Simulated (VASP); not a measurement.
# GaP: stress against strain

GaP (zinc blende, F-43m, 20.808 Å³/atom and stress up to 0.18 GPa in the relaxed cell, cube axes along x, y and z) under an equal strain ε along x and y, with z held. PBE in VASP (plane waves, PAW), 480 eV, 10×10×10 Γ-centred mesh, Gaussian smearing 0.05 eV; ions are relaxed, or left where forces stay under 0.02 eV/Å, within the symmetry of each cell. Stress is positive for a compressed cell.

Here s stands for strain and y for stress xx.

```
strain (%)  stress xx (GPa)
----------  ---------------
-3.00                     ?
-1.50                  3.06
-1.00                  2.05
-0.50                  1.09
0.00                   0.18
0.50                  -0.69
1.00                  -1.53
1.50                  -2.32
```

Task: Fit y against s with a straight line, and predict the withheld value at s = -3.00.

Result: Means: s 0, y 0.263. About the means, the sum of products is -12.540 and the sum of squares of s is 7.0000; the slope is their ratio. Least squares gives y = 0.263 - 1.7914·s. Residuals (row less fit): 0.110, -0.004, -0.069, -0.083, -0.057, -0.002, 0.104; standard error 0.087 (degrees of freedom: 5). The slope gives the elastic constants C11 + C12 = 179 ± 3 GPa (± standard error of the fit, which holds the terms cut off). At the withheld row, y = 0.263 - 1.7914 × (-3.0) = 5.637 GPa. The calculation gives 6.34 GPa, 0.703 GPa above the prediction (8.1 % of the range of y in the table). The row lies outside the fitted rows, so this is an extrapolation. From the scatter of the fitted rows alone, a prediction at this place has a standard error of 0.136 GPa, so the miss is 5.2 times that.

A polynomial of degree 2 through the 12 other runs of the series gives 6.31 there, so most of the miss is curvature that the fit leaves out. Rows are the converged runs of the series near zero and its far end, less any whose ions stayed unrelaxed beside relaxed ones; series whose fitted rows scatter by over a few per cent of the range, as at a crossing or softening among them, aren't shown in this form. Most that stay on the fit to the last digits aren't either.
